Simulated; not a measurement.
Input and output of a zone-centre phonon calculation for Si (Fd-3m, 2 atoms in the cell).

Level of theory: LDA (PW92), PAW files made with PBE (plane waves).

```
CELL_PARAMETERS angstrom
      0.00000     2.72185     2.72185
      2.72185     0.00000     2.72185
      2.72185     2.72185     0.00000
ATOMIC_POSITIONS crystal
  Si 0.25000 0.25000 0.25000
  Si 0.00000 0.00000 0.00000
```

Reference input (self-consistent single point, DFT, PBE, plane waves, PAW files): kpoints.mp_grid.grid = 8 8 8; hamiltonian.xc = pbe; hamiltonian.pseudopotentials = {kind: paw} (the program's default PAW files); scf.occupations.method = fermi_dirac; scf.occupations.width = 0.0037 Ry. This run's input differs from it in these lines:

Input:
```diff
@@ -12,3 +12,3 @@
 hamiltonian:
-  xc: pbe
+  xc: lda
   pseudopotentials: { paw: { folder: ./paw }, kind: paw }
@@ -16,6 +16,4 @@
   occupations: { method: fermi_dirac, width: 0.0037 Ry }
-output:
-  forces: true
-  eigenvalues: true
-  stress: true
+phonons:
+  method: dfpt
```

Output (repeated stretches shortened):

```
SCF iter   1: F=—  HF=-1217.544538 eV  |F-HF|=—  |Δ(HF+E_count)|=         —  Δρ=4.57e-2  dr2=8.02e-1  ethr=3.10e-3  ⟨swp⟩=6.5  Hψ=4540  notcnv=0
all-band conjugate gradients solve this SCF's bands
preconditioner: auto → none
SCF iter   2: F=—  HF=-1217.321405 eV  |F-HF|=—  |Δ(HF+E_count)|=   2.23e-1  Δρ=1.91e-2  dr2=1.16e-1  ethr=3.10e-3  ⟨swp⟩=2.7  Hψ=1311  notcnv=0
SCF iter   3: F=—  HF=-1217.290319 eV  |F-HF|=—  |Δ(HF+E_count)|=   3.11e-2  Δρ=1.65e-3  dr2=7.42e-4  ethr=1.46e-3  ⟨swp⟩=2.9  Hψ=835  notcnv=0
SCF iter   4: F=—  HF=-1217.290271 eV  |F-HF|=—  |Δ(HF+E_count)|=   4.76e-5  Δρ=5.70e-5  dr2=8.06e-7  ethr=9.27e-6  ⟨swp⟩=2.3  Hψ=725  notcnv=0
SCF iter   5: F=—  HF=-1217.290275 eV  |F-HF|=—  |Δ(HF+E_count)|=   3.68e-6  Δρ=1.37e-5  dr2=5.35e-8  ethr=1.01e-8  ⟨swp⟩=2.7  Hψ=737  notcnv=0
SCF iter   6: F=—  HF=-1217.290275 eV  |F-HF|=—  |Δ(HF+E_count)|=   3.17e-9  Δρ=5.17e-7  dr2=5.94e-11  ethr=6.68e-10  ⟨swp⟩=2.1  Hψ=703  notcnv=0
SCF iter   7: F=-1217.290275 eV  HF=-1217.290275 eV  |F-HF|=2.27e-13  |Δ(HF+E_count)|=  4.80e-11  Δρ=6.99e-8  dr2=1.43e-12  ethr=1.00e-12  ⟨swp⟩=6.9  Hψ=2537  notcnv=0
SCF 1 converged in 7 iterations: F = -1217.290275 eV  dr2 = 1.43e-12
DFPT response loops at Γ: preconditioner auto → Kerker (q_TF=auto, 2.084 Å⁻¹) (partly filled bands, converged f_vac=0.000) …
Free energy (F): -1217.290275 eV
Internal energy: -1217.290212 eV  (E = F + TS)
E sigma→0 (E₀):  -1217.290243 eV
Entropy (-TS):   -0.000063 eV (-0.031 meV/atom)
Fermi energy:    6.210655 eV
--- Phonons (Γ-DFPT): 1 representative perturbation + reference, on 59 of 512 k-points (Σ response iterations 3) ---
  k mesh reduced under 8 symmetry operations, with k and −k counted as one. Each operation leaves every solved displacement unchanged or reverses it
  ASR residual: 4.003e-6 → 0.000e0 eV/Å²; symmetrization residual: 1.599e-14 eV/Å²
  ASR residual per site (eV/Å²): 4.00e-6 4.00e-6
  Γ frequencies (cm⁻¹): 0.00 0.00 0.00 501.17 501.17 501.17
  non-analytic LO–TO correction: not included (Born effective charges unavailable; polar crystals: no LO–TO splitting at Γ)
```

The run converged in 7 iterations. 

Summary of the result:
- Free energy E − TS (on the zero of these files): -1217.2903 eV
- Gap on the k-point mesh: 0.53 eV
- Zone-centre frequencies (cm⁻¹; negative means imaginary): 0, 0, 0, 501, 501, 501

The starting cell comes from a database of computed structures (which also holds hypothetical and non-ambient phases and stackings), without a prior relaxation at this level.
